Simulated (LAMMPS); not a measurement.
Dislocations in Ni (fcc), in cylinders with a held elastic rim. The rows are one dislocation relaxed from different starting splits (in glide steps). Each stays trapped in a different local minimum, and the core energy still falls at the widest start, so the equilibrium splitting isn't reached. The ribbon widths and critical stresses belong to these trapped cores, not to nickel's equilibrium core.

Level of theory: classical force field (static), pair style meam, file library.meam (library.meam-Ni); code LAMMPS.

| dislocation | core energy | K | ribbon | critical stress |
|---|---|---|---|---|
| 1/2<110> edge, start split 0, period 4.3 Å | 0.48 eV/Å | 123 GPa | 0 Å | between 4130 and 4630 MPa |
| 1/2<110> edge, start split 3, period 4.3 Å | 0.28 eV/Å | 125 GPa | 2.7 Å | between 3300 and 3690 MPa |
| 1/2<110> edge, start split 6, period 4.3 Å | 0.21 eV/Å | 123 GPa | 6.6 Å | between 2.35 and 2.63 GPa |

Caution: a held rim pushes back on a moving core: stresses under about 20 MPa are upper bounds.

Caution: the potential MEAM library.meam-Ni is a first-neighbour MEAM set with a 4 Å cutoff, used here without a parameter file and away from the static properties it was fitted to.
